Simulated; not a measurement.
Cell of (AlN)6/(GaN)6 wurtzite (0001) superlattice on AlN -3.0%, with its geometry taken from a PBE run:

```yaml
crystal:
  lattice:
    - [3.03629, 0.00000, 0.00000]
    - [-1.51815, 2.62951, 0.00000]
    - [0.00000, 0.00000, 31.45982]
  atoms:
    - { symbol: Al, position: [0.33333, 0.66667, 0.99910] }
    - { symbol: N, position: [0.33333, 0.66667, 0.05938] }
    - { symbol: Al, position: [0.66667, 0.33333, 0.08024] }
    - { symbol: N, position: [0.66667, 0.33333, 0.14048] }
    - { symbol: Al, position: [0.33333, 0.66667, 0.16133] }
    - { symbol: N, position: [0.33333, 0.66667, 0.22157] }
    - { symbol: Al, position: [0.66667, 0.33333, 0.24242] }
    - { symbol: N, position: [0.66667, 0.33333, 0.30266] }
    - { symbol: Al, position: [0.33333, 0.66667, 0.32351] }
    - { symbol: N, position: [0.33333, 0.66667, 0.38375] }
    - { symbol: Al, position: [0.66667, 0.33333, 0.40452] }
    - { symbol: N, position: [0.66667, 0.33333, 0.46467] }
    - { symbol: Ga, position: [0.33333, 0.66667, 0.48839] }
    - { symbol: N, position: [0.33333, 0.66667, 0.55050] }
    - { symbol: Ga, position: [0.66667, 0.33333, 0.57388] }
    - { symbol: N, position: [0.66667, 0.33333, 0.63603] }
    - { symbol: Ga, position: [0.33333, 0.66667, 0.65942] }
    - { symbol: N, position: [0.33333, 0.66667, 0.72157] }
    - { symbol: Ga, position: [0.66667, 0.33333, 0.74496] }
    - { symbol: N, position: [0.66667, 0.33333, 0.80711] }
    - { symbol: Ga, position: [0.33333, 0.66667, 0.83050] }
    - { symbol: N, position: [0.33333, 0.66667, 0.89264] }
    - { symbol: Ga, position: [0.66667, 0.33333, 0.91610] }
    - { symbol: N, position: [0.66667, 0.33333, 0.97859] }
```

These are HSE06 (plane waves to 420 eV, PAW) values and carry that method's errors. Spin–orbit coupling is left out. Its k-point mesh 6×6×1, Fermi–Dirac width 0.01 eV. HSE06 ran on meshes of its own (6×6×1); its edges and gaps are taken over the mesh and over extra points off it, mostly where PBE has its edges.

Task: Give the plane-averaged electrostatic potential energy of an electron along the normal (the smooth PAW potential), about its mean over the cell.

Result: (z (Å), V (eV)): (0.000, -1.17); (0.583, 1.37); (1.020, 5.83); (1.602, -1.16); (2.185, -5.20); (2.622, -0.64); (3.204, 2.27); (3.787, 5.59); (4.224, -2.56); (4.806, -4.17); (5.243, -0.32); (5.826, 3.27); (6.408, 4.91); (6.845, -3.81); (7.428, -3.07); (8.011, 0.26); (8.448, 4.27); (9.030, 3.94); (9.613, -6.04); (10.050, -2.02); (10.632, 0.72); (11.215, 6.33); (11.652, 2.73); (12.234, -5.89); (12.671, -1.08); (13.254, 1.36); (13.836, 6.90); (14.273, 1.87); (14.856, -5.94); (15.439, -2.03); (15.876, 0.35); (16.458, 6.86); (17.041, 0.23); (17.478, -6.18); (18.060, -2.43); (18.643, 1.07); (19.080, 6.36); (19.662, 1.55); (20.099, -5.99); (20.682, -2.90); (21.265, 0.16); (21.701, 5.67); (22.284, 2.82); (22.867, -6.46); (23.304, -3.53); (23.886, -0.64); (24.469, 6.13); (24.906, 3.97); (25.488, -6.31); (26.071, -3.13); (26.508, -1.31); (27.090, 5.46); (27.527, 4.94); (28.110, -5.79); (28.693, -3.75); (29.129, -1.91); (29.712, 4.49); (30.295, 3.38); (30.732, -5.46); (31.314, -2.57)
